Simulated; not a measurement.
Adsorption energy and surface dipole of N on the 1x1 (101) (indexed on the two-atom tetragonal cell) surface of TiAl (cut with top plane Al + Ti), one in a 2x1 cell, started at the site 'hollow Al-Ti-Ti over Al at depth 4.7 Å', worked from the runs' numbers; total energies count from the potentials' own zero.

Computed with r2SCAN, at the PBE geometry (plane waves to 500 eV, PAW).

Model: 17-atom slab, 7.1 Å thick at the start under the adsorbate (thin: gaps and levels are the slab's own), 5x6x1 mesh, Fermi-Dirac 0.1 eV, dipole correction, single point; on the structure that PBE left under its start's symmetry; no spin, no spin-orbit, no U, no dispersion correction. At the end it is bonded to Al + 2 Ti. In PBE it is, or lies within 0.03 eV of, the lowest of the starts that converged; the order may differ at this level.

| quantity | value |
|---|---|
| slab with the adsorbate | -24746.027 eV |
| clean slab, same cell and mesh | -24358.957 eV |
| reference, ½ N2(g) | -384.809 eV |
| area of the cell | 27.99 Å² |
| change of the step from the bottom to the top vacuum level | 0.718 eV |

### Question
What is the adsorption energy against this reference?

### Answer
E(slab + adsorbate) − E(slab) − E(reference) = -2.26 eV, so in this state the adsorbate is more stable than in the reference, at a coverage of 3.57 a nm².

### Question
What dipole does adsorption add to the slab along the outward normal (Helmholtz relation, ε₀ = 0.005526 e/(V·Å))?

### Answer
p = −ε₀·A·ΔV = -0.111 e·Å = -0.53 D; its negative end points to the vacuum, which raises the vacuum level.
